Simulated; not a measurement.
Given:

```yaml
crystal:
  lattice:
    - [3.88656, -0.01122, -0.01122]
    - [-0.01122, 3.88656, -0.01122]
    - [-0.01122, -0.01122, 3.88656]
  atoms:
    - { symbol: Sr, position: [0.00000, 0.00000, 0.00000] }
    - { symbol: Ti, position: [0.50000, 0.50000, 0.50000] }
    - { symbol: O, position: [0.50000, 0.00000, 0.50000] }
    - { symbol: O, position: [0.00000, 0.50000, 0.50000] }
    - { symbol: O, position: [0.50000, 0.50000, 0.00000] }
```

Calculation: PBEsol with spin-orbit coupling, rigid bands (plane waves, PAW). Condition of this run: uniaxial stress along [111] of 2 GPa (compression positive) (the target of the relaxation). Cell: cell and atoms relaxed with PBEsol, then loaded as said.

Predict the electron conductivity mass (n e² τ/σ) at 300 K, by direction if it differs.

0.68 mₑ.

What conductivity effective mass do dilute holes have at 300 K?

1.86 mₑ.

And the band gap?

1.82 eV at this level; semilocal functionals usually fall short of the measured gap.

Rigid bands, one relaxation time for all states, no polarons.
